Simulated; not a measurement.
The reference is ZrO$_{2}$ (space group P4_2/nmc, No. 137; a = 3.584 Å, c = 5.177 Å).

The other end (x = 1) is HfO2 (space group P4_2/nmc, No. 137): 10.96 Å³/atom, gap 4.57 eV; this end may not be an ambient phase.

The values are results of PBEsol, PAW, 420 eV (scalar-relativistic without spin-orbit coupling), not measurements.

Before the change:

| Quantity | Value |
|---|---|
| Shortest interatomic distance | 2.074 Å |
| Band gap | 4.00 eV |

Perturbation: Hf replaces 50.0 % of the Zr, ordered in a cell of 12 atoms (starting symmetry P2_1/m) and fully relaxed.

Tabulated Pauling electronegativity and covalent radius: Zr 1.33, 1.75 Å; Hf 1.30, 1.75 Å.

Starting cell:

```xyz
12
Lattice="-3.5774 0.0000 0.0000 0.0000 0.0000 -5.1669 0.0000 -7.1547 0.0000" Properties=species:S:1:pos:R:3 pbc="T T T"
Hf     0.0000     0.0000     0.0000
Zr     0.0000    -3.5774     0.0000
Zr    -1.7887    -5.3661    -2.5835
Hf    -1.7887    -1.7887    -2.5835
O      0.0000    -5.3661    -4.1259
O      0.0000    -1.7887    -4.1259
O      0.0000    -5.3661    -1.5425
O      0.0000    -1.7887    -1.5425
O     -1.7887     0.0000    -3.6244
O     -1.7887    -3.5774    -3.6244
O     -1.7887     0.0000    -1.0410
O     -1.7887    -3.5774    -1.0410
```

Task: Predict the new shortest interatomic distance and band gap.

Result: The shortest interatomic distance decreases by 0.0112 Å, from 2.074 Å to 2.062 Å; the band gap goes up by 0.245 eV, from 4.00 eV to 4.24 eV.

These are small ordered cells, not random alloys; other orderings at the same x differ. Spin-orbit coupling, missing from the scalar runs, can matter with Hf. Stability against distortions was not tested. This is not the structure that ZrO2 has at room temperature and ambient pressure. This is not the structure that HfO2 has at room temperature and ambient pressure.
